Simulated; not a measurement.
Starting structure for Ag on the 1x1 (0001) surface of hcp Co, ferromagnetic, one in a 2x2 cell, started at the site 'hollow Co-Co-Co'.

```yaml
crystal:
  lattice:
    - [4.98583, 0.00000, 0.00000]
    - [-2.49292, 4.31786, 0.00000]
    - [0.00000, 0.00000, 25.50000]
  atoms:
    - { symbol: Co, position: [0.33333, 0.16667, 0.38286] }
    - { symbol: Co, position: [0.33333, 0.66667, 0.38286] }
    - { symbol: Co, position: [0.83333, 0.16667, 0.38286] }
    - { symbol: Co, position: [0.83333, 0.66667, 0.38286] }
    - { symbol: Co, position: [0.16667, 0.33333, 0.45946] }
    - { symbol: Co, position: [0.16667, 0.83333, 0.45946] }
    - { symbol: Co, position: [0.66667, 0.33333, 0.45946] }
    - { symbol: Co, position: [0.66667, 0.83333, 0.45946] }
    - { symbol: Co, position: [0.33333, 0.16667, 0.54054] }
    - { symbol: Co, position: [0.33333, 0.66667, 0.54054] }
    - { symbol: Co, position: [0.83333, 0.16667, 0.54054] }
    - { symbol: Co, position: [0.83333, 0.66667, 0.54054] }
    - { symbol: Co, position: [0.16667, 0.33333, 0.61714] }
    - { symbol: Co, position: [0.16667, 0.83333, 0.61714] }
    - { symbol: Co, position: [0.66667, 0.33333, 0.61714] }
    - { symbol: Co, position: [0.66667, 0.83333, 0.61714] }
    - { symbol: Ag, position: [0.00000, 0.50000, 0.71047] }
```

All values below come from PBE (plane waves to 420 eV, PAW).

Model: 17-atom slab, 6.0 Å thick at the start under the adsorbate (thin: gaps and levels are the slab's own), 7x7x1 mesh, Fermi-Dirac 0.1 eV, dipole correction, 8 atoms held, the rest relaxed; start symmetry kept, larger cells not searched; spin-polarised, no spin-orbit, no U, no dispersion correction. Held atoms (counted from 1): 1, 2, 3, 4, 5, 6, 7, 8.

Q: Which atoms move most when this structure relaxes, how far, and what energy is gained?

A: the energy falls by 0.10 eV. The run ends with a moment of 26.7 μB a cell. At the end it is bonded to 3 Co. In PBE it is, or lies within 0.03 eV of, the lowest of the starts that converged. Moves over a fifth of the largest (Å, atoms counted from 1):

```csv
atom,Δx,Δy,Δz
Ag17,0.00,0.00,-0.21
Co16,0.00,0.00,0.05
```

Path of the relaxation:

```csv
step,E − E_final (eV),largest force component (eV/Å)
1,0.104,0.899
2,0.008,0.177
3,0.002,0.096
4,0.001,0.083
5,0.000,0.003
6,0.000,0.003
```
